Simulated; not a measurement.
A structure of (CdS)6/(LiBr)6 rock salt (001) superlattice on CdS (CdS held in this type, which need not be the stable form) off equilibrium:

```xyz
24
Lattice="3.8857 0.0000 0.0000 0.0000 3.8857 0.0000 0.0000 0.0000 32.9685" Properties=species:S:1:pos:R:3 pbc="T T T"
Cd     0.0000     0.0000     0.0000
S      1.9429     1.9429     0.0000
Cd     1.9429     1.9429     2.7474
S      0.0000     0.0000     2.7474
Cd     0.0000     0.0000     5.4948
S      1.9429     1.9429     5.4948
Cd     1.9429     1.9429     8.2421
S      0.0000     0.0000     8.2421
Cd     0.0000     0.0000    10.9895
S      1.9429     1.9429    10.9895
Cd     1.9429     1.9429    13.7369
S      0.0000     0.0000    13.7369
Li     0.0000     0.0000    16.4842
Br     1.9429     1.9429    16.4842
Li     1.9429     1.9429    19.2316
Br     0.0000     0.0000    19.2316
Li     0.0000     0.0000    21.9790
Br     1.9429     1.9429    21.9790
Li     1.9429     1.9429    24.7264
Br     0.0000     0.0000    24.7264
Li     0.0000     0.0000    27.4737
Br     1.9429     1.9429    27.4737
Li     1.9429     1.9429    30.2211
Br     0.0000     0.0000    30.2211
```

These are PBE (plane waves to 420 eV, PAW) values and carry that method's errors. Spin–orbit coupling is left out. Its k-point mesh 8×8×1, Fermi–Dirac width 0.01 eV.

**Question.** What forces act on the atoms (eV/Å, in the order given), and what is the pressure?

**Answer.** 
```tsv
atom	Fx	Fy	Fz
Cd1	0.000	0.000	0.770
S2	0.000	0.000	-0.233
Cd3	0.000	0.000	-0.067
S4	0.000	0.000	-0.032
Cd5	0.000	0.000	0.008
S6	0.000	0.000	0.005
Cd7	0.000	0.000	-0.008
S8	0.000	0.000	-0.005
Cd9	0.000	0.000	0.067
S10	0.000	0.000	0.032
Cd11	0.000	0.000	-0.770
S12	0.000	0.000	0.233
Li13	0.000	0.000	-0.272
Br14	0.000	0.000	0.666
Li15	0.000	0.000	0.024
Br16	0.000	0.000	0.007
Li17	0.000	0.000	0.000
Br18	0.000	0.000	0.000
Li19	0.000	0.000	0.000
Br20	0.000	0.000	0.000
Li21	0.000	0.000	-0.024
Br22	0.000	0.000	-0.007
Li23	0.000	0.000	0.272
Br24	0.000	0.000	-0.666
```

Pressure: 0.24 GPa.
